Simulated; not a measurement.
**Cs2GeF6, point defects**

Start from an 18-atom supercell of Cs2GeF6 (space group Fm-3m, No. 225; a = 8.956 Å) at its relaxed geometry.

One neutral defect a cell, atoms relaxed at fixed cell.

Method: PBEsol (plane waves to 420 eV, PAW, no spin-orbit coupling).

```tsv
variant	pressure	gap of the supercell	total moment of the cell
perfect supercell	0.0 GPa	6.33 eV	–
Ge vacancy, symmetric start	-0.7 GPa	zero	4.0 μB
Cs vacancy, symmetric start	0.4 GPa	zero	1.0 μB
F vacancy	-0.1 GPa	…	1.0 μB
F interstitial (started 2.66 Å from the nearest host atom)	1.0 GPa	…	1.0 μB
F on a Cs site (antisite), symmetric start	0.3 GPa	zero	2.0 μB
```

Task: Some entries are withheld; estimate them.

Result: 
- F vacancy, gap of the supercell: 0.59 eV
- F interstitial (started 2.66 Å from the nearest host atom), gap of the supercell: 1.39 eV

The perfect crystal is non-magnetic; the moments come from the defects, whose other spin states were not ruled out. In so small a cell the defect repeats every few ångströms: this is an ordered compound, not a dilute defect. The mesh was chosen for an insulator and is coarse for the gapless case. Defects with a symmetric start kept the site's symmetry and may sit on a saddle; the others started slightly shaken. A gap here joins edges of opposite spin (a spin-flip gap). Gaps under 0.05 eV, about the width of the smearing, are given as zero.

The program is a first-principles code.
